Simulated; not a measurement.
A periodic model of amorphous La12Nb8O38: The frame is taken from the quench, at a set temperature of 300 K (mean kinetic temperature of the stretch 331 K), run with the CHGNet potential and a short-range wall. O atoms were pushed apart under 1.9 Å during the dynamics, to hinder bonds among them. The volume is set by the preparation, not predicted. It is a model cell: composition and starting density were chosen by hand, and all elements were melted together. The stretch lasted under a few ps.

```yaml
crystal:
  lattice:
    - [9.53016, 0.00000, 0.00000]
    - [0.00000, 9.53016, 0.00000]
    - [0.00000, 0.00000, 9.53016]
  atoms:
    - { symbol: La, position: [0.71358, 0.05534, 0.01089] }
    - { symbol: La, position: [0.13737, 0.26469, 0.56986] }
    - { symbol: La, position: [0.34209, 0.19798, 0.91987] }
    - { symbol: La, position: [0.46833, 0.99661, 0.60086] }
    - { symbol: La, position: [0.28319, 0.98414, 0.24603] }
    - { symbol: La, position: [0.83008, 0.44172, 0.42035] }
    - { symbol: La, position: [0.68144, 0.47585, 0.04108] }
    - { symbol: La, position: [0.44304, 0.78703, 0.92446] }
    - { symbol: La, position: [0.49003, 0.29696, 0.35247] }
    - { symbol: La, position: [0.76659, 0.74774, 0.73928] }
    - { symbol: La, position: [0.63324, 0.78269, 0.30294] }
    - { symbol: La, position: [0.96030, 0.74559, 0.10340] }
    - { symbol: Nb, position: [0.02843, 0.35163, 0.03274] }
    - { symbol: Nb, position: [0.41900, 0.60611, 0.58080] }
    - { symbol: Nb, position: [0.07454, 0.76619, 0.46702] }
    - { symbol: Nb, position: [0.28983, 0.56946, 0.21017] }
    - { symbol: Nb, position: [0.10850, 0.56785, 0.78680] }
    - { symbol: Nb, position: [0.09055, 0.93679, 0.83555] }
    - { symbol: Nb, position: [0.79451, 0.08178, 0.38459] }
    - { symbol: Nb, position: [0.61616, 0.34821, 0.71260] }
    - { symbol: O, position: [0.28365, 0.15989, 0.43029] }
    - { symbol: O, position: [0.65385, 0.53156, 0.27582] }
    - { symbol: O, position: [0.16130, 0.53114, 0.07646] }
    - { symbol: O, position: [0.82679, 0.94957, 0.22562] }
    - { symbol: O, position: [0.89561, 0.91859, 0.87788] }
    - { symbol: O, position: [0.70726, 0.72827, 0.02678] }
    - { symbol: O, position: [0.42023, 0.24611, 0.68270] }
    - { symbol: O, position: [0.56536, 0.45728, 0.52534] }
    - { symbol: O, position: [0.18347, 0.73398, 0.89570] }
    - { symbol: O, position: [0.08131, 0.10655, 0.73998] }
    - { symbol: O, position: [0.43262, 0.02304, 0.06110] }
    - { symbol: O, position: [0.29049, 0.76613, 0.52373] }
    - { symbol: O, position: [0.15047, 0.23404, 0.11044] }
    - { symbol: O, position: [0.65236, 0.19151, 0.50730] }
    - { symbol: O, position: [0.94911, 0.19891, 0.43608] }
    - { symbol: O, position: [0.33421, 0.56673, 0.75301] }
    - { symbol: O, position: [0.93109, 0.56048, 0.88754] }
    - { symbol: O, position: [0.60787, 0.54109, 0.79913] }
    - { symbol: O, position: [0.91685, 0.46658, 0.17667] }
    - { symbol: O, position: [0.41291, 0.71476, 0.17569] }
    - { symbol: O, position: [0.03642, 0.77583, 0.67997] }
    - { symbol: O, position: [0.90538, 0.68413, 0.39124] }
    - { symbol: O, position: [0.32501, 0.49832, 0.40395] }
    - { symbol: O, position: [0.49741, 0.96672, 0.35300] }
    - { symbol: O, position: [0.12436, 0.96298, 0.03163] }
    - { symbol: O, position: [0.41576, 0.42638, 0.13124] }
    - { symbol: O, position: [0.68058, 0.18374, 0.23439] }
    - { symbol: O, position: [0.31629, 0.96416, 0.79692] }
    - { symbol: O, position: [0.07780, 0.52562, 0.58564] }
    - { symbol: O, position: [0.75730, 0.92523, 0.50611] }
    - { symbol: O, position: [0.80246, 0.37572, 0.66965] }
    - { symbol: O, position: [0.56663, 0.73025, 0.57079] }
    - { symbol: O, position: [0.13948, 0.36976, 0.85235] }
    - { symbol: O, position: [0.60688, 0.91619, 0.80384] }
    - { symbol: O, position: [0.15519, 0.74876, 0.26969] }
    - { symbol: O, position: [0.05558, 0.95374, 0.43494] }
    - { symbol: O, position: [0.59159, 0.26966, 0.90402] }
    - { symbol: O, position: [0.87281, 0.24140, 0.98273] }
```

Level of theory: PBE, scalar-relativistic without spin-orbit coupling (plane waves to 420 eV, PAW). Sampling: the zone centre alone; Fermi-Dirac width 0.02 eV; no spin polarisation.

Problem. What static pressure (without the ions' kinetic part) does the frame have on this sampling and cutoff?

Solution. -2.47 GPa

Problem. Give the DFT forces beside those of the CHGNet potential, and the mean absolute difference of the components.

Solution. 
| atom | Fx | Fy | Fz | Fx CHGNet | Fy CHGNet | Fz CHGNet |
|---|---|---|---|---|---|---|
| La1 | 0.12 | 0.21 | 0.22 | 0.01 | 0.37 | 0.08 |
| La2 | 0.47 | -0.34 | 0.43 | 0.31 | -0.15 | 0.37 |
| La3 | -0.01 | -0.22 | -0.20 | -0.02 | -0.36 | -0.02 |
| La4 | 0.40 | 0.38 | -0.62 | 0.26 | 0.39 | -0.33 |
| La5 | -1.28 | -0.20 | 0.41 | -0.76 | 0.10 | 0.15 |
| La6 | -0.17 | 0.70 | -0.67 | -0.09 | 0.52 | -0.54 |
| La7 | 0.39 | -0.35 | 0.88 | 0.31 | -0.37 | 0.67 |
| La8 | -1.17 | 0.58 | 0.27 | -1.00 | 0.49 | 0.09 |
| La9 | -0.48 | -0.28 | -0.39 | -0.50 | -0.30 | -0.39 |
| La10 | 0.65 | 0.50 | -0.10 | 0.58 | 0.28 | -0.16 |
| La11 | 0.93 | -0.72 | 0.22 | 0.80 | -0.46 | 0.34 |
| La12 | 0.41 | -0.14 | 0.11 | 0.33 | -0.03 | 0.04 |
| Nb13 | -2.00 | 0.60 | 0.46 | -2.10 | 1.07 | 0.17 |
| Nb14 | -1.32 | -0.33 | -1.91 | -1.50 | -0.84 | -1.83 |
| Nb15 | -0.20 | 1.94 | 0.12 | -0.09 | 1.36 | 0.40 |
| Nb16 | 2.13 | -0.79 | 0.89 | 1.67 | -0.90 | 1.44 |
| Nb17 | -0.30 | 1.44 | -0.31 | -0.17 | 1.31 | -0.34 |
| Nb18 | 1.32 | -0.16 | 0.08 | 1.51 | -0.51 | 0.05 |
| Nb19 | -0.27 | -0.68 | 1.06 | -0.21 | -0.45 | 0.72 |
| Nb20 | 0.02 | 1.00 | -0.62 | -0.36 | 0.60 | -0.62 |
| O21 | 0.99 | -0.14 | -0.74 | 0.96 | -0.15 | -0.71 |
| O22 | 0.14 | -0.19 | 0.26 | 0.08 | -0.25 | 0.12 |
| O23 | -1.18 | 0.09 | -0.47 | -1.57 | 0.18 | -1.06 |
| O24 | -0.40 | -0.29 | -0.45 | -0.19 | -0.54 | -0.72 |
| O25 | -0.42 | -0.73 | 0.52 | -0.98 | -0.54 | 0.58 |
| O26 | -0.23 | 0.14 | 0.33 | -0.11 | 0.02 | 0.37 |
| O27 | 0.61 | 0.16 | 0.23 | 0.47 | 0.04 | 0.02 |
| O28 | -0.56 | 0.17 | 1.57 | -0.49 | 0.14 | 1.23 |
| O29 | -1.15 | -0.71 | -0.57 | -0.68 | -0.73 | -0.12 |
| O30 | 0.28 | -0.49 | 0.67 | 0.21 | 0.10 | 0.13 |
| O31 | 0.94 | -0.10 | -0.46 | 0.58 | -0.21 | -0.30 |
| O32 | 0.58 | -1.22 | 0.20 | 0.56 | -0.76 | 0.12 |
| O33 | 0.68 | -0.35 | 0.54 | 1.24 | -0.96 | 0.94 |
| O34 | 0.27 | -0.05 | 0.57 | 0.06 | 0.03 | 0.58 |
| O35 | -1.62 | 0.69 | -0.94 | -1.01 | 0.98 | -0.56 |
| O36 | -0.08 | 0.12 | -0.52 | -0.03 | 0.06 | 0.09 |
| O37 | 1.03 | 0.47 | -0.34 | 0.51 | 0.48 | -0.12 |
| O38 | -0.25 | -0.64 | -0.32 | -0.29 | -0.25 | -0.11 |
| O39 | 0.44 | -0.76 | -1.00 | 0.26 | -0.50 | -0.64 |
| O40 | 0.30 | 0.90 | -0.72 | 0.77 | 1.33 | -0.70 |
| O41 | -0.36 | -0.11 | 0.08 | -0.42 | -0.04 | 0.16 |
| O42 | 0.18 | 0.06 | 0.42 | -0.14 | -0.25 | 0.06 |
| O43 | -0.42 | 0.60 | 0.16 | -0.25 | 0.39 | 0.40 |
| O44 | -0.17 | -0.14 | 0.36 | -0.33 | -0.09 | 0.40 |
| O45 | -0.19 | -0.29 | -0.80 | -0.16 | -0.24 | -0.15 |
| O46 | -0.37 | 0.17 | 0.35 | -0.02 | -0.08 | 0.01 |
| O47 | 0.85 | 0.37 | 0.32 | 0.56 | 0.40 | 0.05 |
| O48 | -0.31 | -0.03 | -0.15 | -0.06 | 0.15 | -0.18 |
| O49 | 0.15 | -0.03 | 1.48 | -0.04 | -0.22 | 0.82 |
| O50 | -0.13 | 0.97 | -0.57 | -0.22 | 0.49 | -0.14 |
| O51 | -0.48 | -0.54 | 0.03 | 0.36 | -0.48 | -0.15 |
| O52 | -0.26 | 0.35 | 0.17 | 0.50 | 0.89 | 0.09 |
| O53 | 0.03 | 0.83 | -0.62 | 0.21 | 0.35 | -0.75 |
| O54 | 0.00 | 0.04 | -0.01 | -0.07 | 0.05 | 0.01 |
| O55 | 0.20 | -1.10 | 0.16 | 0.18 | -0.74 | -0.38 |
| O56 | 0.36 | -2.18 | 0.33 | 0.27 | -1.46 | 0.23 |
| O57 | 0.31 | 0.01 | -0.67 | 0.20 | -0.13 | -0.11 |
| O58 | 0.64 | 0.83 | 0.27 | 0.09 | 0.42 | 0.17 |
(forces in eV/Å)
Mean absolute difference 0.225 eV/Å against an r.m.s. DFT component of 0.67 eV/Å.
